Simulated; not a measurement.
Zn interstitial in wurtzite ZnO (start: void with 3O nearest; 96-site cell, 2×2×2 shifted sampling), charge +2. Level of theory: PBE, PAW (plane waves to 420 eV).

```
Property                                          Result
---------------------------------------  ---------------
total energy of the defect cell          -189901.9217 eV
total energy of the perfect cell         -186568.6569 eV
μ(Zn) in hcp Zn, atoms added +1            -3319.0322 eV
Δμ(Zn), Zn-rich                                 0.000 eV
valence-band maximum on the cell's zero         6.706 eV
image correction with alignment                 0.989 eV
Fermi level above the maximum                    0.30 eV
```

### Question
Work out the formation energy.

### Answer
E_f = E(defect) − E(perfect) − Σ n μ + q (E_VBM + E_F) + E_corr = -3333.265 − (-3319.032) + (14.013) + (0.989) = 0.77 eV.
